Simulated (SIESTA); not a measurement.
A self-consistent single point of GeSe (Pnma, 8 atoms in the cell) with SIESTA.

Method: GGA PBE, numerical atomic orbitals TZP, PseudoDojo PBE standard norm-conserving potentials (rewritten from UPF to PSML) (SIESTA).

```
GeSe
1.0
   11.04892     0.00000     0.00000
    0.00000     3.71751     0.00000
    0.00000     0.00000     4.57854
Ge Se
4 4
Direct
  0.12910   0.25000   0.11900
  0.87090   0.75000   0.88100
  0.37090   0.75000   0.61900
  0.62910   0.25000   0.38100
  0.84928   0.25000   0.51547
  0.15072   0.75000   0.48453
  0.65072   0.75000   0.01547
  0.34928   0.25000   0.98453
```

Reference input (self-consistent single point, DFT, GGA PBE, numerical atomic orbitals TZP, PseudoDojo PBE standard norm-conserving potentials (rewritten from UPF to PSML)): XC.functional = GGA; XC.authors = PBE; potentials = PseudoDojo PBE standard; PAO.BasisSize = TZP; PAO.EnergyShift = 0.01 Ry; MeshCutoff = 300 Ry; kgrid.MonkhorstPack = 2 4 3; OccupationFunction = FD; ElectronicTemperature = 10 K; MaxSCFIterations = 150; SCF.Mixer.Method = Pulay; SCF.Mixer.Weight = 0.2. This run's input differs from it in these lines:

```diff
@@ -34,5 +34,5 @@
 %block kgrid.MonkhorstPack
-    2   0   0  0.0
-    0   4   0  0.0
-    0   0   3  0.0
+    4   0   0  0.0
+    0  12   0  0.0
+    0   0  10  0.0
 %endblock kgrid.MonkhorstPack
```

Output (repeated stretches shortened):

```
        iscf     Eharris(eV)        E_KS(eV)     FreeEng(eV)     dDmax    Ef(eV) dHmax(eV)
   scf:    1   -22914.334956   -22909.133196   -22909.133196  0.988580 -3.056917  2.734946
   scf:    2   -22910.088840   -22909.648540   -22909.648540  0.021102 -3.264605  1.910159
   scf:    3   -22910.070099   -22909.923678   -22909.923678  0.032941 -3.641874  0.531686
   scf:    4   -22909.950191   -22909.940169   -22909.940169  0.017603 -2.999776  0.134658
   scf:    5   -22909.942082   -22909.941380   -22909.941380  0.006188 -3.065846  0.034746
   scf:    6   -22909.941551   -22909.941479   -22909.941479  0.001459 -3.079353  0.007033
   scf:    7   -22909.941499   -22909.941495   -22909.941495  0.001094 -3.086406  0.005389
   scf:    8   -22909.941503   -22909.941500   -22909.941500  0.000284 -3.086151  0.000368
   scf:    9   -22909.941500   -22909.941500   -22909.941500  0.000005 -3.086288  0.000144
SCF Convergence by DM+H criterion
max |DM_out - DM_in|         :     0.0000051678
max |H_out - H_in|      (eV) :     0.0001443238
SCF cycle converged after 9 iterations

Using DM_out to compute the final energy and forces

siesta: E_KS(eV) =           -22909.9415

siesta: E_KS - E_eggbox =    -22909.9415

siesta: Atomic forces (eV/Ang):
     1   -1.210317   -0.000000   -0.967094
     2    1.210317    0.000000    0.967094
     3    1.210317    0.000000   -0.967094
     4   -1.210317    0.000000    0.967094
     5    0.807142    0.000000   -0.927344
     6   -0.807142    0.000000    0.927344
     7   -0.807142    0.000000   -0.927344
     8    0.807142   -0.000000    0.927344
   Tot    0.000000    0.000000   -0.000000
   Max    1.210317
   Res    0.807422    sqrt( Sum f_i^2 / 3N )
   Max    1.210317    constrained

   [... lines left out ...]
siesta: FreeEng =    -22909.941500
siesta: Cell volume =        188.060723 Ang**3
siesta:          85.34419945         39.02126752  kBar
   [... lines left out ...]

mulliken: Qtot =      120.000

Mulliken Atomic Populations:
Atom #   charge [q] valence [e]  Species
     1    -0.264870   14.264870  Ge
     2    -0.264870   14.264870  Ge
     3    -0.264870   14.264870  Ge
     4    -0.264870   14.264870  Ge
     5     0.264870   15.735130  Se
     6     0.264870   15.735130  Se
     7     0.264870   15.735130  Se
     8     0.264870   15.735130  Se
 Total    -0.000000
```

The run converged in 9 iterations. Against the reference run the free energy falls by 8.5 meV/atom, the pressure goes from 8.67 to 8.53 GPa, the largest force goes from 1.534 to 1.549 eV/Å and the gap on the mesh goes from 0.845 to 0.855 eV.

The starting cell comes from a database of computed structures (which also holds hypothetical and non-ambient phases and stackings), without a prior relaxation at this level. Its lattice was rescaled by a random factor within 2.5 % of one. Values carry the incompleteness of an atom-centred basis. The Mulliken charges have the wrong sign for the bond's polarity (Se is more electronegative than Ge): they depend on how the basis divides the charge between overlapping orbitals, and don't show that Ge is the anion. With a pressure of about 9 GPa the cell is away from its equilibrium volume at this level. Forces in this geometry exceed 1 eV/Å.

Cost on one core of a shared machine: roughly 2 min.
